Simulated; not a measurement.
Na vacancy (NaI (Fm-3m) host)

Calculation: PBE, PAW (plane waves to 420 eV). The supercell holds 64 host sites (2×2×2 repeats of a cell of 8 atoms), with a 2×2×2 shifted k-point sampling for the final energies. Site at the start: the Na site. Charged cells carry a point-charge image correction with potential alignment at far atoms. Dielectric constants: PBE linear response of the host. Host gap at this level: 3.58 eV. These values are not converged in cell size to better than tenths of an eV. The semilocal functional narrows the gap, so deep levels can fall outside it. Spin–orbit coupling is left out, which matters for these heavy elements. Each state is the lowest found from its start.

Formation energies E_f are given with the Fermi level at the valence-band maximum. Chemical conditions: I-rich (Δμ(Na) = -2.56 eV; only phases computed here count, gases as isolated molecules at 0 K); Na-rich (Δμ(Na) = 0.00 eV; only phases computed here count, gases as isolated molecules at 0 K). Reference phases: Na: bcc Na; I: solid iodine.

Charges with a result: +1, 0, −1. Others weren't obtained, and one of them could lie lower, also by skipping a charge.

| charge | moment (μB) | point group | largest move off a lattice site (Å) | image correction with alignment (eV) | E_f, I-rich (eV) | E_f, Na-rich (eV) | above the lowest spin state (eV) |
|---|---|---|---|---|---|---|---|
| +1* | fractional | – | 0.06 | – | – | – | 0.00 |
| +1† | not spin-polarised | – | 0.07 | 0.00 | – | – | 0.00 |
| 0* | fractional | – | 0.09 | – | – | – | 0.00 |
| 0* | fractional | – | 0.09 | – | – | – | 0.00 |
| −1 | not spin-polarised | Oh | 0.12 | 0.25 | 1.21 | 3.77 | 0.00 |

* At this level the carrier isn't localised at the defect: at charge +1 holes occupy the valence band; at charge 0 holes occupy the valence band. PBE's self-interaction error favours such spread-out holes, while holes in alkali halides are known to localise on halide ions. So this doesn't show that the vacancy's real hole state is shallow, and no level is given.

† A state that isn't settled; its energy equals that of the other +1 state to the digits shown.

Point groups are those of the whole cell at tolerances of 0.03 and 0.1 Å ("near" where only the looser one holds); none is given for unsettled states.

Starting moments that weren't kept: charge 0 began with 3 μB and ended with 0.7.

All states together cost about 4 core-hours (a rough figure).
